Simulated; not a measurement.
MgSe: energy against volume

MgSe (rock salt, Fm-3m, 20.485 Å³/atom and stress up to 0.01 GPa in the relaxed cell, cube axes along x, y and z) under an equal strain ε along all three axes. r2SCAN in a plane-wave DFT program (PAW, default set), 500 eV, 10×10×10 Γ-centred mesh, Fermi-Dirac smearing 0.05 eV; ions are relaxed, or left where forces stay under 0.02 eV/Å, within the symmetry of each cell.

Here V stands for volume and E for E less E0.

```
volume (Å³/atom)  E less E0 (meV/atom)  pressure (GPa)
----------------  --------------------  --------------
19.2803                          16.14            4.53
19.5769                           8.92            3.28
19.8765                           3.89            2.11
20.1792                           0.95            1.02
20.4849                           0.00           -0.01
20.7938                           0.96           -0.97
21.1057                           3.73           -1.87
21.4207                           8.24           -2.71
21.7388                          14.41           -3.49
22.3845                              ?               ?
```

Fit E of the 9 rows that show it with the third-order Birch-Murnaghan form, a cubic in V^(-2/3). With u = V^(-2/3) - 0.134, the rows have u = 0.005078, 0.003669, 0.002282, 0.000916, -0.000429, -0.001756, -0.003062, -0.004348, -0.005616. Least squares gives E = 0.093 + 445.1·u + 533935·u² + 136064·u³. Residuals (row less fit): 0.001, 0.000, -0.001, 0.001, 0.000, 0.003, -0.002, -0.001, 0.001; standard error 0.002 (degrees of freedom: 5). Its minimum lies at u = -0.000417, so V0 = (0.133583)^(-3/2) = 20.48. There d²E/du² = 1068000 and d³E/du³ = 816400, so B0 = (4/9) × 20.48^(-7/3) × 1068000 × 0.160218 = 66.2 GPa (the last factor turns the table's units into GPa), and B0' = 4 + (2/3) × 0.133583 × (816400)/1068000 = 4.1. B0' rests on the cubic coefficient alone.

### Question
What does the fit predict for E at V = 22.3845, and how far is the calculated value from it?

### Answer
u = -0.008097, so E = 0.093 + 445.1 × (-0.008097) + 533935 × (-0.008097)² + 136064 × (-0.008097)³ = 31.422 meV/atom. The calculation gives 31.41 meV/atom, 0.012 meV/atom below the prediction (0.0 % of the range of E in the table). The row lies outside the fitted rows, so this is an extrapolation. The scatter of the fitted rows lies at the last printed digit.

Other structures, which can take over under pressure, weren't tried. The same form fitted to the pressure column gives B0' = 4.1; series where the two differ by over 0.4 aren't shown. Rows are the converged runs of the series near zero and its far end, less any whose ions stayed unrelaxed beside relaxed ones; series whose fitted rows scatter by over a few per cent of the range, as at a crossing or softening among them, aren't shown in this form.
